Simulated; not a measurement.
We look at the energy of the reaction as written. Reaction: 8 cell B → cell A. The sign is products less reactants.

Cell A: a slab of SiC (3C, zinc blende, F-43m) cut along (100), 112 atoms, rectangular cell of 6.19 × 12.39 Å (76.7 Å²), symmetry Pma2 within 0.02 Å, 13.0 Å thick under 16 Å of vacuum, in-plane vectors held at the crystal's; planes from bottom to top: H8 | C8H8 | Si8 | C8 | Si8 | C8 | Si8 | C8 | Si8 | C8 | Si8 | C8 | Si8, its two faces unlike (dipole correction applied); added, foreign or displaced atoms, below the bottom plane and within the planes: eight times H bound to 1 C at 1.09 Å; eight times H bound to 1 C at 1.08 Å; spin state with PBE: net moment 0.0 μB a cell, k-point mesh 4×2×1.
```
CELL_PARAMETERS angstrom
      6.19386     0.00000     0.00000
      0.00000    12.38773     0.00000
      0.00000     0.00000    28.83086
ATOMIC_POSITIONS crystal
  C  0.99977 0.05182 0.30218
  Si 0.24979 0.06254 0.33886
  C  0.24979 0.18808 0.37650
  Si 0.99978 0.18855 0.41448
  C  0.99978 0.06269 0.45189
  Si 0.24978 0.06254 0.48962
  C  0.24977 0.18865 0.52697
  Si 0.99977 0.18838 0.56446
  C  0.99977 0.06253 0.60065
  Si 0.24978 0.06253 0.63773
  C  0.24977 0.18274 0.67596
  Si 0.99977 0.18208 0.71421
  C  0.99974 0.30188 0.30172
  Si 0.24975 0.31275 0.33843
  C  0.24978 0.43797 0.37615
  Si 0.99978 0.43844 0.41420
  C  0.99977 0.31420 0.45229
  Si 0.24978 0.31453 0.49027
  C  0.24978 0.43917 0.52920
  Si 0.99977 0.43959 0.56759
  C  0.99977 0.31236 0.60339
  Si 0.24977 0.31022 0.64095
  C  0.24978 0.43059 0.68317
  Si 0.99978 0.39434 0.71934
  C  0.99981 0.55195 0.30136
  Si 0.24980 0.56254 0.33810
  C  0.24978 0.68710 0.37615
  Si 0.99978 0.68706 0.41420
  C  0.99978 0.56269 0.45244
  Si 0.24978 0.56254 0.49060
  C  0.24979 0.68590 0.52920
  Si 0.99978 0.68546 0.56759
  C  0.99978 0.56253 0.60811
  Si 0.24976 0.56254 0.64734
  C  0.24978 0.69449 0.68314
  Si 0.99979 0.73068 0.71933
  C  0.99978 0.80191 0.30169
  Si 0.24979 0.81233 0.33843
  C  0.24978 0.93699 0.37651
  Si 0.99978 0.93696 0.41448
  C  0.99978 0.81118 0.45229
  Si 0.24979 0.81054 0.49027
  C  0.24978 0.93643 0.52696
  Si 0.99978 0.93667 0.56445
  C  0.99978 0.81270 0.60338
  Si 0.24977 0.81487 0.64094
  C  0.24977 0.94231 0.67595
  Si 0.99978 0.94299 0.71421
  C  0.49978 0.07325 0.30218
  Si 0.74977 0.06253 0.33887
  C  0.74978 0.18808 0.37651
  Si 0.49978 0.18811 0.41448
  C  0.49977 0.06239 0.45189
  Si 0.74977 0.06254 0.48962
  C  0.74978 0.18865 0.52697
  Si 0.49977 0.18840 0.56446
  C  0.49977 0.06255 0.60064
  Si 0.74977 0.06253 0.63773
  C  0.74978 0.18274 0.67596
  Si 0.49977 0.18208 0.71420
  C  0.49975 0.32317 0.30169
  Si 0.74976 0.31276 0.33843
  C  0.74978 0.43797 0.37615
  Si 0.49978 0.43802 0.41419
  C  0.49977 0.31390 0.45228
  Si 0.74977 0.31453 0.49027
  C  0.74977 0.43917 0.52920
  Si 0.49978 0.43961 0.56759
  C  0.49978 0.31237 0.60339
  Si 0.74978 0.31022 0.64095
  C  0.74978 0.43059 0.68317
  Si 0.49978 0.39429 0.71933
  C  0.49980 0.57313 0.30135
  Si 0.74979 0.56254 0.33810
  C  0.74978 0.68710 0.37615
  Si 0.49978 0.68663 0.41420
  C  0.49978 0.56239 0.45244
  Si 0.74978 0.56254 0.49060
  C  0.74978 0.68590 0.52920
  Si 0.49978 0.68549 0.56759
  C  0.49978 0.56254 0.60811
  Si 0.74980 0.56254 0.64734
  C  0.74978 0.69450 0.68315
  Si 0.49977 0.73073 0.71931
  C  0.49979 0.82319 0.30173
  Si 0.74978 0.81232 0.33843
  C  0.74977 0.93699 0.37651
  Si 0.49977 0.93653 0.41449
  C  0.49978 0.81087 0.45229
  Si 0.74978 0.81054 0.49027
  C  0.74978 0.93644 0.52696
  Si 0.49978 0.93670 0.56445
  C  0.49978 0.81273 0.60338
  Si 0.74979 0.81487 0.64094
  C  0.74979 0.94231 0.67595
  Si 0.49977 0.94297 0.71420
  H  0.99974 0.10070 0.27059
  H  0.99978 0.96946 0.28954
  H  0.99973 0.35083 0.27015
  H  0.99972 0.21956 0.28901
  H  0.99985 0.60122 0.26987
  H  0.99983 0.46977 0.28847
  H  0.99976 0.85122 0.27021
  H  0.99976 0.71973 0.28882
  H  0.49980 0.02438 0.27058
  H  0.49977 0.15563 0.28954
  H  0.49975 0.27388 0.27020
  H  0.49976 0.40536 0.28882
  H  0.49978 0.52387 0.26986
  H  0.49980 0.65532 0.28848
  H  0.49983 0.77425 0.27015
  H  0.49980 0.90552 0.28902
```

Cell B: a slab of SiC (3C, zinc blende, F-43m) cut along (100), 14 atoms, square cell of 3.10 Å (9.6 Å²), symmetry Pmm2 within 0.02 Å, 12.7 Å thick under 16 Å of vacuum, in-plane vectors held at the crystal's; planes from bottom to top: H2 | C | Si | C | Si | C | Si | C | Si | C | Si | C | Si, its two faces unlike (dipole correction applied); added, foreign or displaced atoms, below the bottom plane: two times H bound to 1 C at 1.08 Å; spin state with PBE: run without spin, k-point mesh 10×10×1.
```
CELL_PARAMETERS angstrom
      3.09693     0.00000     0.00000
      0.00000     3.09693     0.00000
      0.00000     0.00000    28.71015
ATOMIC_POSITIONS crystal
  C  0.00000 0.00000 0.30297
  Si 0.50000 0.00000 0.33988
  C  0.50000 0.50000 0.37789
  Si 0.00000 0.50000 0.41606
  C  0.00000 0.00000 0.45418
  Si 0.50000 0.00000 0.49232
  C  0.50000 0.50000 0.53046
  Si 0.00000 0.50000 0.56860
  C  0.00000 0.00000 0.60671
  Si 0.50000 0.00000 0.64478
  C  0.50000 0.50000 0.68265
  Si 0.00000 0.50000 0.72157
  H  0.99940 0.27155 0.27918
  H  0.00060 0.72845 0.27918
```

All numbers come from an electronic-structure code, plane waves with PAW, the program's default PAW set, cutoff 420 eV. The structures are at rest with PBE, within the held lattices. Neutral cells; Fermi-Dirac smearing of at most 0.05 eV in the solids, energies taken to zero width. Larger cells are relaxed from a start prepared with the learned potential CHGNet, on a coarser mesh till forces fall under 0.03 eV/Å, which some starts already meet. A dispersion term (D3(BJ), or D4 for r2SCAN) was computed beside these levels and is taken off wherever the name lacks it. No zero-point or thermal terms. The structures are the rest points that the relaxations reached, not proven lowest. Spin states are those reached from the starting moments, not proven ground states. Values are for these cell sizes. The cells' k-point meshes differ in density, so the last digit is unsettled. Cell B has symmetry Pmm2 within 0.02 Å and got no random move, so less symmetric positions, which may lie lower, weren't tried.

Predict the value from PBE.

-0.78 eV, for 8 cell B → cell A.
